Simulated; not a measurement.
A structure of GaS on GaS (facing atoms over hollows or bridges) off equilibrium:

```yaml
crystal:
  lattice:
    - [3.59134, 0.00000, 0.00000]
    - [-1.79567, 3.11019, 0.00000]
    - [0.00000, 0.00000, 30.38000]
  atoms:
    - { symbol: S, position: [0.66667, 0.33333, 0.29625] }
    - { symbol: Ga, position: [0.33333, 0.66667, 0.33213] }
    - { symbol: Ga, position: [0.33333, 0.66667, 0.41310] }
    - { symbol: S, position: [0.66667, 0.33333, 0.44898] }
    - { symbol: S, position: [0.00000, 0.00000, 0.55102] }
    - { symbol: Ga, position: [0.66667, 0.33333, 0.58690] }
    - { symbol: Ga, position: [0.66667, 0.33333, 0.66787] }
    - { symbol: S, position: [0.00000, 0.00000, 0.70375] }
```

Level of theory: PBE+D3(BJ) (plane waves to 420 eV, PAW). No spin–orbit coupling. Its k-point mesh 9×9×1, Fermi–Dirac width 0.01 eV. A dipole correction is on.

What forces act on the atoms (eV/Å, in the order given)?


| atom | Fx | Fy | Fz |
|---|---|---|---|
| S1 | 0.000 | 0.000 | -0.018 |
| Ga2 | 0.000 | 0.000 | 0.089 |
| Ga3 | 0.000 | 0.000 | -0.047 |
| S4 | 0.000 | 0.000 | -0.016 |
| S5 | 0.000 | 0.000 | 0.011 |
| Ga6 | 0.000 | 0.000 | 0.053 |
| Ga7 | 0.000 | 0.000 | -0.089 |
| S8 | 0.000 | 0.000 | 0.017 |
